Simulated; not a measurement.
Li on the 1x1 (110) surface of bcc Mo, one in a 1x1 cell, started at the site 'bridge Mo-Mo (span 3.2 Å)'

Method: PBE (plane waves to 420 eV, PAW).

Slab: 5 atoms, 6.5 Å thick at the start under the adsorbate (thin: gaps and levels are the slab's own); k 12x12x1, smearing 0.1 eV, dipole-corrected; 2 atoms held, the rest relaxed; start symmetry kept, larger cells not searched; no spin, no spin-orbit, no U, no dispersion correction. At the end it is bonded to 4 Mo. In PBE it is, or lies within 0.03 eV of, the lowest of the starts that converged.

```yaml
adsorption energy against an atom of bcc Li: -0.54 eV
work_function_of_the_top_face: 3.24 eV
change_of_the_work_function: -1.35 eV
change_of_the_step_from_the_bottom_to_the_top_vacuum_level_against_the_clean_slab: -1.30 eV
energy_released_by_relaxation: 0.039 eV
height of the binding atom over the mean of the host atoms within 0.3 Å of the top one: 2.240 Å
distance from the binding atom to the nearest periodic image of each host atom of the cell (one image each, three shortest): Mo at 2.74 Å, Mo at 4.43 Å, Mo at 6.86 Å
largest_move_of_a_host_atom: 0.04 Å
cost: roughly 50 core-seconds
```

A negative adsorption energy means that the adsorbate is more stable on the surface than in its reference.
